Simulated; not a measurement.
## KMgF3: energy against volume

KMgF3 (cubic perovskite, Pm-3m, 13.327 Å³/atom at rest, cube axes along x, y and z) under an equal strain ε along all three axes. PBE in a plane-wave DFT program (PAW, default set), 420 eV, 8×8×8 Γ-centred mesh, Fermi-Dirac smearing 0.05 eV; ions are relaxed within the symmetry of each cell.

Here V stands for volume and E for E less E0.

| volume (Å³/atom) | E less E0 (meV/atom) | pressure (GPa) |
|---|---|---|
| 12.620 | 8.64 | 4.08 |
| 12.853 | 3.75 | 2.61 |
| 13.088 | 0.92 | 1.25 |
| 13.327 | 0.00 | 0.01 |
| 13.568 | 0.88 | -1.14 |
| 13.812 | 3.42 | -2.19 |
| 14.059 | 7.55 | -3.15 |
| 14.562 | ? | ? |

Taking the third-order Birch-Murnaghan form, a cubic in V^(-2/3) for E over the 7 complete rows: With u = V^(-2/3) - 0.178, the rows have u = 0.006485, 0.004248, 0.002060, -0.000099, -0.002212, -0.004288, -0.006329. Least squares gives E = 0.002 + 39.1·u + 196936·u² + 374123·u³. Residuals (row less fit): 0.000, -0.001, -0.002, 0.000, 0.005, -0.006, 0.002; standard error 0.005 (degrees of freedom: 3). Its minimum lies at u = -0.000099, so V0 = (0.177901)^(-3/2) = 13.33. There d²E/du² = 393600 and d³E/du³ = 2245000, so B0 = (4/9) × 13.33^(-7/3) × 393600 × 0.160218 = 66.6 GPa (the last factor turns the table's units into GPa).

**Question.** Estimate the missing E (V = 14.562); what did the run itself give?

**Answer.** u = -0.010305, so E = 0.002 + 39.1 × (-0.010305) + 196936 × (-0.010305)² + 374123 × (-0.010305)³ = 20.103 meV/atom. The calculation gives 20.12 meV/atom, 0.017 meV/atom above the prediction (0.1 % of the range of E in the table). The row lies outside the fitted rows, so this is an extrapolation. The fitted rows scatter only by rounding.

The primitive cell can neither tilt nor turn polar against its symmetry, as such crystals can under strain. Other structures, which can take over under pressure, weren't tried. Rows are the converged runs of the series near zero and its far end; series whose fitted rows scatter by over a few per cent of the range, as at a crossing or softening among them, aren't shown in this form.
